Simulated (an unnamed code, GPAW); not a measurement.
A GPAW input for a self-consistent single point of SrClF (P4/nmm, 6 atoms in the cell) (DFT LDA (Perdew-Wang 92), plane waves, GPAW PAW datasets LDA (gpaw-data 1.0.1)):

```python
from ase import Atoms
from ase.units import GPa
from gpaw import GPAW, PW, FermiDirac

atoms = Atoms(['Sr', 'Sr', 'Cl', 'Cl', 'F', 'F'],
              cell=[[4.129630, 0.000000, 0.000000],
                    [0.000000, 4.129630, 0.000000],
                    [0.000000, 0.000000, 6.976610]],
              scaled_positions=[[0.000000, 0.500000, 0.799500],
                                [0.500000, 0.000000, 0.200500],
                                [0.500000, 0.000000, 0.644900],
                                [0.000000, 0.500000, 0.355100],
                                [0.500000, 0.500000, 0.000000],
                                [0.000000, 0.000000, 0.000000]],
              pbc=True)

calc = GPAW(mode=PW(950),
            xc='LDA',
            kpts={'size': (7, 7, 4), 'gamma': True},
            occupations=FermiDirac(0.01),
            nbands=-6,
            convergence={'density': 1e-05, 'bands': -4},
            symmetry={'symmorphic': False, 'tolerance': 0.0005},
            maxiter=120,
            txt='-')

atoms.calc = calc

energy = atoms.get_potential_energy()
print('Energy (eV):', round(energy, 6))
forces = atoms.get_forces()
print('Forces (eV/Ang):')
print(forces.round(5))
stress = atoms.get_stress()
print('Stress (GPa, Voigt):', (stress / GPa).round(4))
```

**Question.** Translate this input to the unnamed code.

**Answer.** One input that does it (others would too):

Unnamed-code input:
```yaml
# SrClF
crystal:
  lattice:
    - [4.129630, 0.000000, 0.000000]
    - [0.000000, 4.129630, 0.000000]
    - [0.000000, 0.000000, 6.976610]
  atoms:
    - { symbol: Sr, position: [0.000000, 0.500000, 0.799500] }
    - { symbol: Sr, position: [0.500000, 0.000000, 0.200500] }
    - { symbol: Cl, position: [0.500000, 0.000000, 0.644900] }
    - { symbol: Cl, position: [0.000000, 0.500000, 0.355100] }
    - { symbol: F, position: [0.500000, 0.500000, 0.000000] }
    - { symbol: F, position: [0.000000, 0.000000, 0.000000] }
kpoints:
  mp_grid: { grid: [7, 7, 4] }
hamiltonian:
  xc: lda
  pseudopotentials: { kind: paw }
scf:
  occupations: { method: fermi_dirac, width: 0.01 }
output:
  forces: true
  eigenvalues: true
  stress: true
```

Basis settings and potentials, where a program has them, do not carry over. This input uses DFT, LDA (PW92), plane waves, default PAW files made with PBE. LDA parametrisations can differ slightly between programs.

The starting cell comes from a database of computed structures (which also holds hypothetical and non-ambient phases and stackings), without a prior relaxation at this level.
